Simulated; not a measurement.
Input and output of a self-consistent single point for ZnCu2SnS4 (Fmm2, 8 atoms in the cell) (unnamed code).

Level of theory: LDA (PW92), default PAW files made with PBE (plane waves; the unnamed code).

```xyz
8
Lattice="-2.6850 2.6850 5.3686 2.6850 -2.6850 5.3686 2.6850 2.6850 -5.3686" Properties=species:S:1:pos:R:3 pbc="T T T"
Zn     0.0000     0.0000     0.0500
Cu     2.6850     0.0000     2.6843
Cu     0.0000     2.6850     2.6843
Sn     0.0000     0.0000     5.3686
S     -1.3852     1.3852     6.7995
S      1.3852     1.3852     3.9378
S      1.3852    -1.3852     6.7995
S      1.2998     1.2998    -1.4308
```

Reference input (self-consistent single point, DFT, LDA (PW92), plane waves, default PAW files made with PBE): basis.ecutwfc = 420 eV; kpoints.mp_grid.grid = 5 5 5; hamiltonian.xc = lda; hamiltonian.pseudopotentials = {kind: paw} (the program's default PAW files); scf.occupations.method = fermi_dirac; scf.occupations.width = 0.1 eV. This run's input differs from it in these lines:

Unnamed-code input:
```diff
@@ -17,3 +17,3 @@
 kpoints:
-  mp_grid: { grid: [5, 5, 5] }
+  mp_grid: { grid: [4, 4, 4], shift: [0.5, 0.5, 0.5] }
 hamiltonian:
```

Output, abridged:

```
SCF iter   1: F=—  HF=-25719.210394 eV  |F-HF|=—  |Δ(HF+E_count)|=         —  Δρ=1.03e-2  dr2=9.93e-2  ethr=1.77e-3  ⟨swp⟩=7.9  Hψ=3392  notcnv=0  defer=1
all-band conjugate gradients solve this SCF's bands
preconditioner: auto → Resta (q_TF=auto, 2.483 Å⁻¹)
SCF iter   2: F=—  HF=-25719.200173 eV  |F-HF|=—  |Δ(HF+E_count)|=   1.02e-2  Δρ=7.81e-3  dr2=7.77e-2  ethr=1.13e-4  ⟨swp⟩=2.1  Hψ=1685  notcnv=0  defer=21
   [... lines left out ...]
SCF iter   5: F=—  HF=-25719.180867 eV  |F-HF|=—  |Δ(HF+E_count)|=   4.31e-4  Δρ=3.76e-4  dr2=1.57e-4  ethr=1.79e-6  ⟨swp⟩=2.6  Hψ=1168  notcnv=0  defer=3
SCF iter   6: F=—  HF=-25719.180846 eV  |F-HF|=—  |Δ(HF+E_count)|=   2.10e-5  Δρ=7.82e-5  dr2=1.29e-5  ethr=1.78e-7  ⟨swp⟩=2.9  Hψ=1261  notcnv=0  defer=3
SCF iter   7: F=—  HF=-25719.180920 eV  |F-HF|=—  |Δ(HF+E_count)|=   7.41e-5  Δρ=4.89e-5  dr2=2.35e-6  ethr=1.47e-8  ⟨swp⟩=2.5  Hψ=1184  notcnv=0  defer=3
SCF iter   8: F=-25719.180920 eV  HF=-25719.180920 eV  |F-HF|=9.01e-9  |Δ(HF+E_count)|=   7.24e-8  Δρ=7.10e-6  dr2=8.40e-8  ethr=1.14e-10  ⟨swp⟩=8.1  Hψ=3920  notcnv=0
SCF 1 converged in 8 iterations: F = -25719.180920 eV  dr2 = 8.40e-8
Free energy (F): -25719.180920 eV
Internal energy: -25719.173151 eV  (E = F + TS)
E sigma→0 (E₀):  -25719.177035 eV
Entropy (-TS):   -0.007769 eV (-0.971 meV/atom)
Fermi energy:    8.529018 eV
--- Forces (eV/Å), atoms counted from 1 ---
  atom   1  Zn    -0.00000000    -0.00000000    -0.35672945
  atom   2  Cu     0.00000000     0.00000000     0.02467620
  atom   3  Cu     0.00000000     0.00000000     0.02467620
  atom   4  Sn     0.00000000    -0.00000000    -0.10984196
  atom   5  S     -0.03711759     0.03711759     0.35271234
  atom   6  S      0.16488138     0.16488138    -0.14410428
  atom   7  S      0.03711759    -0.03711759     0.35271234
  atom   8  S     -0.16488138    -0.16488138    -0.14410428
--- Stress (GPa, compression-positive) ---
       -2.180869      -0.313492      -0.000000
       -0.313492      -2.180869       0.000000
       -0.000000       0.000000      -2.012976
  P = ⅓ Tr σ = -2.1249 GPa (-21.249 kbar)
  The stress holds the Pulay correction. Without it, at fixed plane waves, as pw.x and ABINIT print it: P = -2.1803 GPa
```

The run converged in 8 iterations. Against the reference run the free energy hardly moves (within 1 meV/atom), the pressure stays at -2.12 GPa, the largest force stays at 0.357 eV/Å and the gap read off the mesh is 0.65 eV instead of 0.02 eV. That is an artefact of the sampling: the shifted mesh leaves out Γ, where the reference run finds the filled and empty bands only 0.02 eV apart.

The starting cell comes from a database of computed structures (which also holds hypothetical and non-ambient phases and stackings), without a prior relaxation at this level. Its lattice was rescaled by up to half a per cent. One atom was moved a little off its site on purpose. The unnamed code's pressure includes its estimate of the finite-basis (Pulay) stress.
